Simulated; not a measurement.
Lowest of 39 computed structures of the (115) face of silicon against the chemical potentials of H and Cl, with its surface energy in J/m². Each slab's bottom is built like the top and closed by H; its share is half the symmetric H-closed slab's excess energy. Atoms count from the bulk crystal, ½ H2 and ½ Cl2 at 0 K; no zero-point or thermal terms; pairings within the small cells named, not the largest reconstructions. Small differences also carry the error of unlike k-meshes. Structures: A: 2 pairs of surface atoms bonded, no caps; B: 2 pairs of surface atoms bonded, Cl on every dangling bond; C: 2 pairs of surface atoms bonded, H on every dangling bond; D: 2 pairs of surface atoms bonded, Cl on both atoms of one pair (paired Si at depth 1.1 Å), H elsewhere.

All values below come from PBE (plane waves to 420 eV, PAW).

```csv
Δμ(H) (eV),Δμ(Cl) = -2.6 eV,Δμ(Cl) = -2.2 eV,Δμ(Cl) = -1.9 eV,Δμ(Cl) = -1.6 eV,Δμ(Cl) = -1.3 eV
-1.6,___,B 1.11,B 0.74,B 0.37,B 0.00
-1.3,___,___,B 0.74,B 0.37,___
-1.0,A 1.33,B 1.11,B 0.74,B 0.37,B 0.00
-0.7,C 1.11,D 1.08,B 0.74,B 0.37,B 0.00
-0.4,C 0.74,C 0.74,D 0.71,___,B 0.00
```

Question: Some entries are withheld; supply them.

Answer: 
- -1.6, Δμ(Cl) = -2.6 eV: A 1.33
- -1.3, Δμ(Cl) = -2.6 eV: A 1.33
- -1.3, Δμ(Cl) = -2.2 eV: B 1.11
- -1.3, Δμ(Cl) = -1.3 eV: B 0.00
- -0.4, Δμ(Cl) = -1.6 eV: B 0.37
